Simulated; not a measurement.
Output of an unnamed-code run (abridged):

```
WARN the atoms were moved onto the symmetric positions of the space group found under crystal.symmetry.tolerance 1.0e-5 (fractional …
WARN dft: RAYON_NUM_THREADS=1 ignored (pool sized by the plan → 1); use --threads N
Pseudopotentials: kind: paw
Pseudopotential: Si, paw, valence charge 4
Pseudopotential: N, paw, valence charge 5
Crystal: 14 atoms, lattice volume = 152.863 Å³
Basis set: ecut = 420 eV, 2943 PW (Γ), exchange–correlation on 108×108×40 points (8 copies of the dense FFT grid, shifted against one another)
Bands: 46, of which v1, the nominal top of the filled ones, is band 32 counted from 1 (31 counted from 0)
Symmetry: 12 space group operations
Space group: P63/m (ITA 176), of the structure as read, at distance tolerance 5.3e-5 Å
k-points: 12 of 54
Initial density: superposition of atomic densities (chi_scale 0.1, normalization cell, long waves kept (reshape's long-wave potential 0.01 eV rms))
Initial wavefunctions: pseudopotential atomic-orbital guess
Eigensolver: davidson
Functional: x = pbe(κ = 0.804, μ = 0.2195149727645171), c = pbe(β = 0.06672455060314922)
SCF iter   1: F=—  HF=-6912.373581 eV  |F-HF|=—  |Δ(HF+E_count)|=         —  Δρ=1.47e-1  dr2=3.54e1  ethr=3.10e-3  ⟨swp⟩=5.0  Hψ=2166  notcnv=0  defer=123
all-band conjugate gradients solve this SCF's bands
preconditioner: auto → Resta (q_TF=auto, 2.360 Å⁻¹)
SCF iter   2: F=—  HF=-6901.943022 eV  |F-HF|=—  |Δ(HF+E_count)|=    1.04e1  Δρ=4.78e-2  dr2=1.92e0  ethr=3.10e-3  ⟨swp⟩=3.8  Hψ=1469  notcnv=0  defer=120
SCF iter   3: F=—  HF=-6901.748941 eV  |F-HF|=—  |Δ(HF+E_count)|=   1.94e-1  Δρ=2.44e-2  dr2=5.06e-1  ethr=2.99e-3  ⟨swp⟩=1.0  Hψ=633  notcnv=0  defer=107
SCF iter   4: F=—  HF=-6901.740219 eV  |F-HF|=—  |Δ(HF+E_count)|=   8.72e-3  Δρ=2.06e-3  dr2=7.72e-3  ethr=7.91e-4  ⟨swp⟩=2.0  Hψ=488  notcnv=0  defer=139
SCF iter   5: F=—  HF=-6901.747378 eV  |F-HF|=—  |Δ(HF+E_count)|=   7.16e-3  Δρ=1.50e-3  dr2=3.51e-3  ethr=1.21e-5  ⟨swp⟩=3.0  Hψ=900  notcnv=0  defer=139
SCF iter   6: F=—  HF=-6901.747228 eV  |F-HF|=—  |Δ(HF+E_count)|=   1.50e-4  Δρ=3.46e-4  dr2=2.19e-4  ethr=5.49e-6  ⟨swp⟩=2.0  Hψ=822  notcnv=0  defer=139
SCF iter   7: F=—  HF=-6901.747402 eV  |F-HF|=—  |Δ(HF+E_count)|=   1.75e-4  Δρ=8.27e-5  dr2=1.86e-5  ethr=3.42e-7  ⟨swp⟩=2.1  Hψ=784  notcnv=0  defer=135
SCF iter   8: F=—  HF=-6901.747110 eV  |F-HF|=—  |Δ(HF+E_count)|=   2.92e-4  Δρ=2.03e-5  dr2=6.41e-7  ethr=2.90e-8  ⟨swp⟩=2.1  Hψ=904  notcnv=0  defer=112
SCF iter   9: F=-6901.747112 eV  HF=-6901.747112 eV  |F-HF|=3.15e-8  |Δ(HF+E_count)|=   1.57e-6  Δρ=2.98e-6  dr2=1.42e-8  ethr=1.56e-10  ⟨swp⟩=17.9  Hψ=3916  notcnv=0
SCF 1 converged in 9 iterations: F = -6901.747112 eV  dr2 = 1.42e-8
SCF converged after 9 iterations
Free energy (F): -6901.747112 eV
Harris-Foulkes:  -6901.747112 eV  (|F-HF|=3.15e-8)
Internal energy: -6901.747112 eV  (E = F + TS)
E sigma→0 (E₀):  -6901.747112 eV
Fermi energy:    7.712104 eV
--- Per-component energies (eV) ---
  E_band       = 35.286364
  E_kinetic    = 1317.923629
  E_local      = -2063.034664  (includes V_loc(G=0)·N_el)
  E_nonlocal   = 401.798761
  E_hartree    = 727.625184
  E_xc         = -823.238795
  E_vxc        = -901.574852  (∫ρ·V_xc dr)
  E_paw        = -4096.710937  (= ΣΔE_a)
  E_vpaw       = -175.084484  (= ΣTr[D̂ρ^β])
  E_aug_tail   = 0.007392  (compensation charges beyond the density's cutoff)
  E_ewald      = -2366.117682
  E_smearing   = -0.000000  (= −TS)
  E_closure    = 0.000000  (closes the sum)
  Σ components = -6901.747112   (vs F -6901.747112, Δ=0.00e0)
--- Forces (eV/Å), atoms counted from 1 ---
  atom   1  Si    -0.00524066    -0.01726290     0.00000000
  atom   2  Si     0.00524066     0.01726290    -0.00000000
  atom   3  Si     0.01232978    -0.01317000     0.00000000
  atom   4  Si    -0.01232978     0.01317000     0.00000000
  atom   5  Si     0.01757044     0.00409291     0.00000000
  atom   6  Si    -0.01757044    -0.00409291     0.00000000
  atom   7  N      0.00000000     0.00000000     0.00000000
  atom   8  N     -0.00000000    -0.00000000    -0.00000000
  atom   9  N     -0.05450568    -0.00174502    -0.00000000
  atom  10  N      0.05450568     0.00174502     0.00000000
  atom  11  N     -0.02574161    -0.04807581     0.00000000
  atom  12  N      0.02574161     0.04807581     0.00000000
  atom  13  N      0.02876407    -0.04633079    -0.00000000
  atom  14  N     -0.02876407     0.04633079     0.00000000
  max |Σ_I F_I| component: 6.94e-18 eV/Å
--- Stress (GPa, compression-positive) ---
       -5.898885       0.000001      -0.000000
       -0.000001      -5.898885       0.000000
       -0.000000       0.000000      -6.589231
  P = ⅓ Tr σ = -6.1290 GPa (-61.290 kbar)
  The stress holds the Pulay correction. Without it, at fixed plane waves, as pw.x and ABINIT print it: P = -6.3638 GPa
--- Band table (eV; the first three rows and the last of 12) ---
  k-point 0: bands = ["-10.1582", "-8.7824", "-8.7824", "-8.1686", "-8.0277", "-8.0277", "-6.8559", "-6.5766", "-0.2623", "-0.2623", "-0.1713", "0.5108", "0.5108", "2.0743", "2.0743", "2.9628", "3.2399", "3.7652", "3.7652", "3.8961", "3.8961", [...]
  k-point 1: bands = ["-9.8429", "-8.5003", "-8.5003", "-7.9564", "-7.7899", "-7.7899", "-6.7424", "-6.5438", "-0.2694", "-0.2694", "0.0330", "0.5078", "0.5078", "2.0506", "2.1473", "2.1473", "2.8680", "2.9154", "2.9154", "3.0308", "3.0308", [...]
  k-point 2: bands = ["-8.9717", "-7.7741", "-7.7741", "-7.5062", "-7.2588", "-7.2588", "-6.6424", "-6.5489", "-0.9159", "-0.9159", "-0.3441", "-0.3441", "0.3693", "0.7232", "1.5667", "2.1482", "2.1482", "2.3178", "2.3178", "2.4942", "2.9071", [...]
  k-point 11: bands = ["-7.7750", "-7.7750", "-7.2063", "-7.2063", "-7.1867", "-7.1867", "-6.5740", "-6.5740", "-1.2564", "-1.2564", "-0.6704", "-0.6704", "-0.4003", "-0.4003", "1.3924", "1.3924", "1.6903", "1.6903", "2.9820", "2.9820", "3.2710", [...]
```

The structure:

```xyz
14
Lattice="7.7308 0.0000 0.0000 -3.8654 6.6950 0.0000 0.0000 0.0000 2.9534" Properties=species:S:1:pos:R:3 pbc="T T T"
Si    -1.4023     5.5231     2.2151
Si     5.2677     1.1720     0.7384
Si     2.2465     1.5471     0.7384
Si     1.6189     5.1480     2.2151
Si    -0.2166     2.7191     2.2151
Si     4.0820     3.9760     0.7384
N      0.0000     4.4634     2.2151
N      3.8654     2.2317     0.7384
N      4.9034     4.4847     2.2151
N     -1.0380     2.2104     0.7384
N     -1.4322     6.4888     0.7384
N      5.2976     0.2063     2.2151
N      1.3953     2.0041     2.2151
N      2.4701     4.6910     0.7384
```

**Question.** Write an input that gives this output.

**Answer.** Other spellings and defaults could give the same log, and not every line can be read from it. The input that was run (DFT, PBE, plane waves, PAW files):

Unnamed-code input:
```yaml
# Si3N4
crystal:
  lattice:
    - [7.730775, 0.000000, 0.000000]
    - [-3.865388, 6.695048, 0.000000]
    - [0.000000, 0.000000, 2.953426]
  atoms:
    - { symbol: Si, position: [0.231080, 0.824950, 0.750000] }
    - { symbol: Si, position: [0.768920, 0.175050, 0.250000] }
    - { symbol: Si, position: [0.406130, 0.231080, 0.250000] }
    - { symbol: Si, position: [0.593870, 0.768920, 0.750000] }
    - { symbol: Si, position: [0.175050, 0.406130, 0.750000] }
    - { symbol: Si, position: [0.824950, 0.593870, 0.250000] }
    - { symbol: N, position: [0.333333, 0.666667, 0.750000] }
    - { symbol: N, position: [0.666667, 0.333333, 0.250000] }
    - { symbol: N, position: [0.969190, 0.669850, 0.750000] }
    - { symbol: N, position: [0.030810, 0.330150, 0.250000] }
    - { symbol: N, position: [0.299340, 0.969190, 0.250000] }
    - { symbol: N, position: [0.700660, 0.030810, 0.750000] }
    - { symbol: N, position: [0.330150, 0.299340, 0.750000] }
    - { symbol: N, position: [0.669850, 0.700660, 0.250000] }
basis:
  ecutwfc: 420.0
kpoints:
  mp_grid: { grid: [3, 3, 6] }
hamiltonian:
  xc: pbe
  pseudopotentials: { paw: { folder: ./paw }, kind: paw }
scf:
  occupations: { method: fixed }
output:
  forces: true
  eigenvalues: true
  stress: true
```

The starting cell comes from a database of computed structures (which also holds hypothetical and non-ambient phases and stackings), without a prior relaxation at this level. Its lattice was rescaled by a random factor within 2.5 % of one. With a pressure of about -6 GPa the cell is away from its equilibrium volume at this level. The unnamed code's pressure includes its estimate of the finite-basis (Pulay) stress.

The unnamed code is a first-principles code.
